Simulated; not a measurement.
## A computed series for TiO2: pressure series

Base system: TiO2 (space group C2/m, No. 12; a = 12.159 Å, b = 3.730 Å, c = 6.533 Å, α = 90.00°, β = 106.95°, γ = 90.00°; a cell from a computed database, its experimental status unchecked).

Cell and atoms are relaxed at each pressure.

Calculations: PBEsol, PAW, 420 eV (scalar-relativistic without spin-orbit coupling).

Two rows of this table had their results exchanged by mistake.

```tsv
pressure	volume per atom (Å³)	shortest distance (Å)	band gap
pressure −2 GPa	11.93	1.767	2.78 eV
pressure −1 GPa	11.87	1.765	2.80 eV
pressure 0.3 GPa	11.79	1.763	2.81 eV
pressure 0.7 GPa	11.77	1.762	2.82 eV
pressure 1.5 GPa	11.72	1.761	2.83 eV
pressure 3 GPa	11.26	1.747	2.95 eV
pressure 5 GPa	11.52	1.756	2.88 eV
pressure 7.5 GPa	11.39	1.751	2.91 eV
pressure 10 GPa	11.63	1.759	2.85 eV
```

**Question.** Which two?

**Answer.** The rows for pressure 3 GPa and pressure 10 GPa: the volume has to fall steadily with pressure, so 11.63 Å³ belongs to pressure 3 GPa and 11.26 Å³ to pressure 10 GPa.

Load acts through the strain it causes; cell and atoms are relaxed under it. No phonon test of stability was made. No other phases were tried under pressure. The final runs are not spin-polarised. This is not the structure that TiO2 has at room temperature and ambient pressure.
